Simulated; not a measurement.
# Nb: transverse stress against strain

Nb (bcc, Im-3m, 18.157 Å³/atom at rest, cube axes along x, y and z) under a strain ε along a cube axis (axis z), the other axes held. PBE in a plane-wave DFT program (PAW, default set), 420 eV, 28×28×28 Γ-centred mesh, Fermi-Dirac smearing 0.10 eV; ions are relaxed within the symmetry of each cell. Stress is positive for a compressed cell.

Here s stands for strain and y for stress xx.

| strain (%) | stress xx (GPa) |
|---|---|
| -3.00 | ? |
| -1.50 | 2.08 |
| -1.00 | 1.36 |
| -0.50 | 0.67 |
| 0.00 | 0.00 |
| 0.50 | -0.65 |
| 1.00 | -1.28 |
| 1.50 | -1.89 |

Task: Using a straight line, estimate the missing y at s = -3.00 from the other rows, showing the fit.

Result: Means: s 0, y 0.041. About the means, the sum of products is -9.2550 and the sum of squares of s is 7.0000; the slope is their ratio. Least squares gives y = 0.041 - 1.3221·s. Residuals (row less fit): 0.056, -0.003, -0.032, -0.041, -0.030, 0.001, 0.052; standard error 0.043 (degrees of freedom: 5). The slope gives the elastic constant C12 = 132 ± 1.6 GPa. At the withheld row, y = 0.041 - 1.3221 × (-3.0) = 4.007 GPa. The calculation gives 4.37 GPa, 0.363 GPa above the prediction (5.8 % of the range of y in the table). The row lies outside the fitted rows, so this is an extrapolation. From the scatter of the fitted rows alone, a prediction at this place has a standard error of 0.068 GPa, so the miss is 5.3 times that.

One order more, fitted to all 13 runs of the series, follows each within 0.01, so the miss is the next term of a smooth law. In a metal these values are sensitive to mesh and smearing; energies are taken to zero smearing, stresses follow the free energy. Rows are the converged runs of the series near zero and its far end; series whose fitted rows scatter by over a few per cent of the range, as at a crossing or softening among them, aren't shown in this form. Most that stay on the fit to the last digits aren't either.
